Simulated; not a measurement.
```yaml
crystal:
  lattice:
    - [3.38863, 0.00000, 0.00000]
    - [-1.69431, 2.93464, 0.00000]
    - [0.00000, 0.00000, 27.68986]
  atoms:
    - { symbol: In, position: [0.00000, 0.00000, 0.00018] }
    - { symbol: In, position: [0.33333, 0.66667, 0.10005] }
    - { symbol: In, position: [0.66667, 0.33333, 0.20015] }
    - { symbol: In, position: [0.00000, 0.00000, 0.29999] }
    - { symbol: In, position: [0.33333, 0.66667, 0.40000] }
    - { symbol: In, position: [0.66667, 0.33333, 0.50001] }
    - { symbol: In, position: [0.00000, 0.00000, 0.59985] }
    - { symbol: In, position: [0.33333, 0.66667, 0.69995] }
    - { symbol: In, position: [0.66667, 0.33333, 0.79982] }
    - { symbol: In, position: [0.33333, 0.66667, 0.90000] }
```

These are PBE (plane waves to 420 eV, PAW) values and carry that method's errors. Scalar-relativistic, without spin–orbit coupling. Its k-point mesh 27×27×5, Fermi–Dirac width 0.1 eV.

This stack holds a planar fault. Which, and at what energy?

1 × extrinsic fault in 3C of In (in a parent form that need not be the stable one), layers hccccccchc; about 15 mJ/m² each.
